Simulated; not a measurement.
Consider Al₄C₃ (space group R-3m, No. 166; a = 3.338 Å, c = 24.980 Å (hexagonal axes)).

Structures relaxed with PBEsol (PAW, no spin-orbit coupling).

Base:

Simulated powder pattern, Cu Kα1, λ = 1.54056 Å (kinematic, ideal powder, no thermal factors, no anomalous dispersion; the 10 strongest lines at most, above 2 %, up to 2θ = 90°):

| 2θ (°) | I/Imax (%) | hkl |
|---|---|---|
| 31.12 | 40 | (101) |
| 31.74 | 89 | (012) |
| 35.86 | 58 | (015) |
| 40.11 | 100 | (107) |
| 43.44 | 43 | (0 0 12) |
| 48.10 | 21 | (1 0 10) |
| 54.97 | 93 | (110) |
| 60.97 | 30 | (0 1 14) |
| 70.19 | 19 | (027) |
| 72.53 | 52 | (1 1 12) |

Perturbation: every Al is replaced by B, then cell and atoms are relaxed.

After the change:

Simulated powder pattern, Cu Kα1, λ = 1.54056 Å (kinematic, ideal powder, no thermal factors, no anomalous dispersion; the 10 strongest lines at most, above 2 %, up to 2θ = 90°):

```
2θ (°)  d (Å)  I/Imax (%)       hkl
------  -----  ----------  --------
38.69   2.325          83     (101)
38.99   2.308          57     (009)
39.44   2.283         100     (012)
42.33   2.133          37     (104)
49.57   1.837          26     (107)
52.84   1.731          21  (0 0 12)
59.45   1.553          26  (1 0 10)
69.53   1.351          89     (110)
75.86   1.253          36  (0 1 14)
82.70   1.166          21     (119)
```

The indices refer to each structure's own conventional cell; one index is shown for lines that coincide.

Whether these cells are dynamically stable was not tested. As relaxed here, B4C3 is a hypothetical phase, not in the database extracts checked.
